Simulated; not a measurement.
Y_B+V_N in zinc-blende BN (the name describes the start): one set of geometries, relaxed with PBE, evaluated (PAW, plane waves to 420 eV, 500 eV under r2SCAN) with PBE, r2SCAN.

Set-up: 64-site cell; 2×2×2 shifted k-points; start: the B site; N 1.57 Å away; charged states image-corrected; corrections reach 2.1 eV, so highly charged states may be off by several tenths; relaxed from one start, so a lower configuration may exist; flagged in the runs: a doubtful potential alignment, a strain field that reaches the edge of the cell.

```
quantity                                                                          PBE  r2SCAN
------------------------------------------------------------------------------  -----  ------
host gap (eV)                                                                    4.46       ?
ε(+2/+1) above the VBM (eV)                                                      0.97       ?
ε(+1/0) above the VBM (eV)                                                       2.90       ?
largest moment on one atom at charge +2 (μB)                                     0.06       ?
neutral formation energy against alpha boron, N2 molecule in a box, hcp Y (eV)  11.98       ?
largest moment on one atom at charge 0 (μB)                                      0.15       ?
```

Problem. Given the lower rungs, what does r2SCAN give?

Solution. 
- host gap (eV), r2SCAN: 4.99
- ε(+2/+1) above the VBM (eV), r2SCAN: 1.29
- ε(+1/0) above the VBM (eV), r2SCAN: 3.04
- largest moment on one atom at charge +2 (μB), r2SCAN: 0.07
- neutral formation energy against alpha boron, N2 molecule in a box, hcp Y (eV), r2SCAN: 12.15
- largest moment on one atom at charge 0 (μB), r2SCAN: 0.17

The program is a code for electronic structure.
